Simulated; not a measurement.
# One system, several functionals: NaF (rock salt), {100} plane, cut in the gap of 2.35 Å between FNa and FNa layers, slip along <100>

Plane waves (420 eV; r2SCAN 500 eV), PAW. Every level runs on PBE's geometry and lattice, references too; where a level's own lattice differs, its energies carry a bias. One fault in a tilted cell, atoms relaxed along the normal alone, height held. The relaxation kept the symmetry of its start, so a lower minimum of less symmetry isn't excluded. Γ-centred 8×8×2 mesh, Fermi-Dirac smearing of 0.05 eV. No spin-orbit coupling.

```csv
level,"highest fault energy of the shifts 1/6, 1/3, 1/2 and 2/3 (J/m²)",pressure of the bulk reference at PBE's lattice (GPa),cost of a single point against PBEsol's (rough)
LDA,0.80,(withheld),1
PBEsol,0.94,(withheld),1
PBE,1.03,0.0,like PBEsol
r2SCAN,(withheld),-3.2,2
```

What belongs in the gaps?


- LDA, pressure of the bulk reference at PBE's lattice (GPa): -5.9
- PBEsol, pressure of the bulk reference at PBE's lattice (GPa): -2.0
- r2SCAN, highest fault energy of the shifts 1/6, 1/3, 1/2 and 2/3 (J/m²): 0.97
